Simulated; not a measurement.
Consider NaCl in the rock salt structure (space group Fm-3m, No. 225; a = 5.601 Å). Axes: x, y, z lie along the cube axes.

Computed with PBEsol (plane waves to 420 eV, PAW, without spin-orbit coupling).

One thing is altered: every lattice vector is shortened by 2.00 %; the atoms relax in the strained cell.

### Question
Predict the stress tensor and what it implies for the stiffness.

### Answer
Stress of the strained cell less that of the base (GPa, compression positive):
```
   1.81    0.00    0.00
   0.00    1.81    0.00
   0.00    0.00    1.81
```

Then B = −ΔP/(ΔV/V₀) with ΔV/V₀ = -0.0588 gives secant stiffness values (nonlinear terms included at this strain): B ≈ 31 GPa.

As a check, the harmonic strain energy −½ V₀ Δσ:ε is 7.4 meV/atom; the computed energy rise is 7.0 meV/atom.

Stability against distortions was not tested.

The program is a first-principles code.
